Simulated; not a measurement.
Input and output of a self-consistent single point for Cd (P1, 4 atoms in the cell) (unnamed code).

Method of the run: PBE, harder PAW files (source: dft) (plane waves; the unnamed code).

```yaml
crystal:
  lattice:
    - [3.14220, 0.00000, 0.00000]
    - [-1.57110, 2.72122, 0.00000]
    - [0.00000, 0.00000, 10.11005]
  atoms:
    - { symbol: Cd, position: [0.99219, 0.99715, 0.99592] }
    - { symbol: Cd, position: [0.00499, 0.99610, 0.50126] }
    - { symbol: Cd, position: [0.33732, 0.68453, 0.25018] }
    - { symbol: Cd, position: [0.66550, 0.32222, 0.75264] }
```

Reference input (self-consistent single point, DFT, PBE, plane waves, harder PAW files (source: dft)): basis.ecutwfc = 520 eV; kpoints.mp_grid.grid = 11 11 3; hamiltonian.xc = pbe; hamiltonian.pseudopotentials = {kind: paw, source: dft}; scf.occupations.method = fermi_dirac; scf.occupations.width = 0.136 eV. This run's input differs from it in these lines:

Unnamed-code input:
```diff
@@ -12,3 +12,3 @@
 basis:
-  ecutwfc: 520.0
+  ecutwfc: 260.0
 kpoints:
```

Output (repeated stretches shortened):

```
SCF iter   1: F=—  HF=-32979.994684 eV  |F-HF|=—  |Δ(HF+E_count)|=         —  Δρ=1.55e-1  dr2=9.79e0  ethr=3.10e-3  ⟨swp⟩=5.1  Hψ=26816  notcnv=0  defer=45
all-band conjugate gradients solve this SCF's bands
preconditioner: auto → Kerker (q_TF=auto, 2.693 Å⁻¹)
SCF iter   2: F=—  HF=-32976.084000 eV  |F-HF|=—  |Δ(HF+E_count)|=    3.91e0  Δρ=4.84e-2  dr2=6.91e-1  ethr=3.10e-3  ⟨swp⟩=2.0  Hψ=19072  notcnv=0  defer=218
   [... lines left out ...]
SCF iter   6: F=—  HF=-32976.179117 eV  |F-HF|=—  |Δ(HF+E_count)|=   2.17e-5  Δρ=1.47e-4  dr2=1.38e-5  ethr=3.34e-7  ⟨swp⟩=2.0  Hψ=13069  notcnv=0  defer=219
SCF iter   7: F=—  HF=-32976.178992 eV  |F-HF|=—  |Δ(HF+E_count)|=   1.26e-4  Δρ=2.77e-5  dr2=1.08e-6  ethr=1.72e-8  ⟨swp⟩=3.0  Hψ=15390  notcnv=0  defer=219
SCF iter   8: F=—  HF=-32976.178992 eV  |F-HF|=—  |Δ(HF+E_count)|=   1.09e-7  Δρ=7.83e-6  dr2=1.16e-7  ethr=1.25e-10  ⟨swp⟩=7.3  Hψ=29734  notcnv=0
SCF iter   9: F=-32976.178992 eV  HF=-32976.178992 eV  |F-HF|=8.24e-9  |Δ(HF+E_count)|=   7.75e-9  Δρ=1.64e-6  dr2=1.03e-8  ethr=1.25e-10  ⟨swp⟩=3.0  Hψ=21479  notcnv=0
SCF 1 converged in 9 iterations: F = -32976.178992 eV  dr2 = 1.03e-8
Free energy (F): -32976.178992 eV
Internal energy: -32976.103408 eV  (E = F + TS)
E sigma→0 (E₀):  -32976.141200 eV
Entropy (-TS):   -0.075584 eV (-18.896 meV/atom)
Fermi energy:    14.505627 eV
--- Forces (eV/Å), atoms counted from 1 ---
  atom   1  Cd     0.02438241    -0.00982577     0.25817972
  atom   2  Cd    -0.01831174     0.01077515     0.04228593
  atom   3  Cd     0.01395573    -0.01353037    -0.06749341
  atom   4  Cd    -0.02002632     0.01257931    -0.23295426
--- Stress (GPa, compression-positive) ---
       -2.603747       0.004936       0.027031
        0.004936      -2.338505      -0.002877
        0.027031      -0.002877      -1.456926
  P = ⅓ Tr σ = -2.1331 GPa (-21.331 kbar)
  The stress holds the Pulay correction. Without it, at fixed plane waves, as pw.x and ABINIT print it: P = -455.6538 GPa
```

The run converged in 9 iterations. Against the reference run the free energy goes up by 11.8 eV/atom, the pressure goes from 2.42 to -2.13 GPa and the largest force goes from 0.205 to 0.260 eV/Å.

The starting cell was generated: these elements placed on a structure prototype, without a prior relaxation; it need not be a known phase or ordering of this composition. Its atoms were displaced at random from the sites of space group no. 194. The unnamed code's pressure includes its estimate of the finite-basis (Pulay) stress. Without the estimate this run gives -455.65 GPa. The cutoff lies below the one recommended for these files.
